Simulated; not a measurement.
Start from BeTe in the zinc blende structure (space group F-43m, No. 216; a = 5.604 Å). Axes: x, y, z lie along the cube axes.

Level of theory: Kohn–Sham DFT with the PBEsol functional, run with PAW and 420 eV plane waves, without spin-orbit coupling.

Base values:

| Item | Value |
|---|---|
| Electron mass | 1.4 mₑ along k, 0.25 mₑ across (at X) |
| Band gap | 1.84 eV |

The change: uniaxial strain ε_zz = +2.50 %, all other strain components held at zero, atoms relaxed at fixed cell.

How does this affect the electron mass and band gap?

The electron mass changes from 1.4 mₑ along k, 0.25 mₑ across (at X) to 1.5 mₑ along k, 0.26 mₑ across (at X); the band gap falls by 0.04 eV to 1.80 eV.

With Te present, leaving out spin-orbit coupling can change the band edges. Effective masses come from finite differences of ±0.01 Å⁻¹. Along k means along the line from Γ to the band edge. No phonon test of stability was made.
